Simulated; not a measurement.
## A computed series for W: response to strain

The parent structure is W in the bcc (W type) structure (space group Im-3m, No. 229; a = 3.1838 Å; relaxed with 0.1 eV smearing). Axes: x, y, z lie along the cube axes.

Strains are applied to the cell and any free atomic positions relax; under biaxial strain the out-of-plane vector relaxes too.

The values are results of PBE, PAW, 420 eV (no spin-orbit coupling), not measurements.

Candidates:
(a) biaxial strain +0.94 %, plane normal [001], relaxed out of plane
(b) strain tensor (xx, yy, zz, yz, xz, xy) = (+1.04, −0.25, −1.16, −0.41, +0.95, −0.52) %
(c) isotropic strain −5.83 %

Notes on the quantities. energy relative to the base: free energy F.

Order them by energy relative to the base, highest first.

(c) isotropic strain −5.83 % (+0.563 eV/atom), (b) strain tensor (xx, yy, zz, yz, xz, xy) = (+1.04, −0.25, −1.16, −0.41, +0.95, −0.52) % (+7.8 meV/atom), (a) biaxial strain +0.94 %, plane normal [001], relaxed out of plane (+4.8 meV/atom)

No phonon test of stability was made. The final runs are not spin-polarised.
